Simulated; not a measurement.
Electronic density of states of amorphous In9Ga9Zn9O38Sn, density 5.91 g/cm³, on a 2×2×2 Γ-centred mesh with a Gaussian width of 0.1 eV; energies count from the Fermi level, whose place inside the gap is arbitrary. Cell and mesh are small, so fine structure isn't converged. The small peak just above the Fermi level is the bottom of the conduction band at the zone centre; the empty stretch above it is an artefact of the coarse mesh, not a second gap. Level of theory: PBE, scalar-relativistic without spin-orbit coupling (plane waves to 420 eV, PAW). Sampling: a 2×2×2 Γ-centred mesh; Fermi-Dirac width 0.02 eV; no spin polarisation. At PBE the levels at the filled edge of the gap are localised (band-tail or defect states), and the nearest spread-out levels lie 1.1 eV apart at the zone centre.

The cell was made by melting and quenching with the CHGNet potential and then relaxed with DFT. O atoms were pushed apart under 1.9 Å during the dynamics, to hinder bonds among them. The hot cell started wider than the set density and was brought back towards it in steps. It is the lowest in DFT energy of 2 quenches. It is a model cell: composition and starting density were chosen by hand, and all elements were melted together. No dispersion term was used. Its density started from a set value of 5.91 and ended at 5.91 g/cm³. The simulated quench (nominally 210 K/ps over its main leg) is rapid and tends to freeze in more defects than a deposited or slowly cooled glass has. Values belong to this one cell and scatter from quench to quench. The volume was held where the preparation left it and the shape relaxed, at a PBE pressure of 2.2 GPa. Stress components on the final sampling reach 2.3 GPa.

(E - EF (eV), states/(eV atom)): (-12.00, 0.00); (-11.90, 0.00); (-11.80, 0.00); (-11.70, 0.00); (-11.60, 0.00); (-11.50, 0.00); (-11.40, 0.00); (-11.30, 0.00); (-11.20, 0.00); (-11.10, 0.00); (-11.00, 0.00); (-10.90, 0.00); (-10.80, 0.00); (-10.70, 0.00); (-10.60, 0.00); (-10.50, 0.00); (-10.40, 0.00); (-10.30, 0.00); (-10.20, 0.00); (-10.10, 0.00); (-10.00, 0.00); (-9.90, 0.00); (-9.80, 0.00); (-9.70, 0.00); (-9.60, 0.00); (-9.50, 0.00); (-9.40, 0.00); (-9.30, 0.00); (-9.20, 0.00); (-9.10, 0.00); (-9.00, 0.00); (-8.90, 0.00); (-8.80, 0.00); (-8.70, 0.00); (-8.60, 0.00); (-8.50, 0.00); (-8.40, 0.00); (-8.30, 0.00); (-8.20, 0.00); (-8.10, 0.00); (-8.00, 0.00); (-7.90, 0.00); (-7.80, 0.00); (-7.70, 0.00); (-7.60, 0.02); (-7.50, 0.12); (-7.40, 0.14); (-7.30, 0.10); (-7.20, 0.17); (-7.10, 0.19); (-7.00, 0.24); (-6.90, 0.28); (-6.80, 0.34); (-6.70, 0.40); (-6.60, 0.43); (-6.50, 0.44); (-6.40, 0.47); (-6.30, 0.50); (-6.20, 0.49); (-6.10, 0.58); (-6.00, 0.71); (-5.90, 0.88); (-5.80, 1.11); (-5.70, 1.21); (-5.60, 1.23); (-5.50, 1.28); (-5.40, 1.22); (-5.30, 1.12); (-5.20, 1.09); (-5.10, 1.07); (-5.00, 1.09); (-4.90, 1.02); (-4.80, 0.82); (-4.70, 0.67); (-4.60, 0.68); (-4.50, 0.68); (-4.40, 0.69); (-4.30, 0.67); (-4.20, 0.64); (-4.10, 0.58); (-4.00, 0.55); (-3.90, 0.59); (-3.80, 0.61); (-3.70, 0.58); (-3.60, 0.54); (-3.50, 0.62); (-3.40, 0.69); (-3.30, 0.67); (-3.20, 0.66); (-3.10, 0.68); (-3.00, 0.68); (-2.90, 0.67); (-2.80, 0.68); (-2.70, 0.72); (-2.60, 0.76); (-2.50, 0.73); (-2.40, 0.78); (-2.30, 0.80); (-2.20, 0.77); (-2.10, 0.76); (-2.00, 0.83); (-1.90, 0.88); (-1.80, 0.89); (-1.70, 0.93); (-1.60, 0.96); (-1.50, 1.00); (-1.40, 1.02); (-1.30, 1.00); (-1.20, 0.92); (-1.10, 0.68); (-1.00, 0.48); (-0.90, 0.48); (-0.80, 0.43); (-0.70, 0.15); (-0.60, 0.07); (-0.50, 0.15); (-0.40, 0.13); (-0.30, 0.16); (-0.20, 0.09); (-0.10, 0.01); (0.00, 0.00); (0.10, 0.00); (0.20, 0.02); (0.30, 0.01); (0.40, 0.00); (0.50, 0.00); (0.60, 0.00); (0.70, 0.00); (0.80, 0.00); (0.90, 0.00); (1.00, 0.00); (1.10, 0.00); (1.20, 0.00); (1.30, 0.01); (1.40, 0.04); (1.50, 0.10); (1.60, 0.07); (1.70, 0.01); (1.80, 0.00); (1.90, 0.03); (2.00, 0.05); (2.10, 0.05); (2.20, 0.09); (2.30, 0.12); (2.40, 0.11); (2.50, 0.07); (2.60, 0.04); (2.70, 0.03); (2.80, 0.03); (2.90, 0.05); (3.00, 0.07); (3.10, 0.08); (3.20, 0.12); (3.30, 0.15); (3.40, 0.16); (3.50, 0.14); (3.60, 0.18); (3.70, 0.21); (3.80, 0.23); (3.90, 0.24); (4.00, 0.24); (4.10, 0.21); (4.20, 0.21); (4.30, 0.25); (4.40, 0.29); (4.50, 0.31); (4.60, 0.26); (4.70, 0.25); (4.80, 0.28); (4.90, 0.27); (5.00, 0.27); (5.10, 0.28); (5.20, 0.31); (5.30, 0.34); (5.40, 0.30); (5.50, 0.24); (5.60, 0.28); (5.70, 0.32); (5.80, 0.34); (5.90, 0.38); (6.00, 0.37); (6.10, 0.32); (6.20, 0.31); (6.30, 0.31); (6.40, 0.31); (6.50, 0.32); (6.60, 0.31); (6.70, 0.28); (6.80, 0.30); (6.90, 0.32); (7.00, 0.35); (7.10, 0.37); (7.20, 0.31); (7.30, 0.30); (7.40, 0.27); (7.50, 0.27)

The level gap on this mesh is 0.49 eV; the broadening fills part of it in the curve.
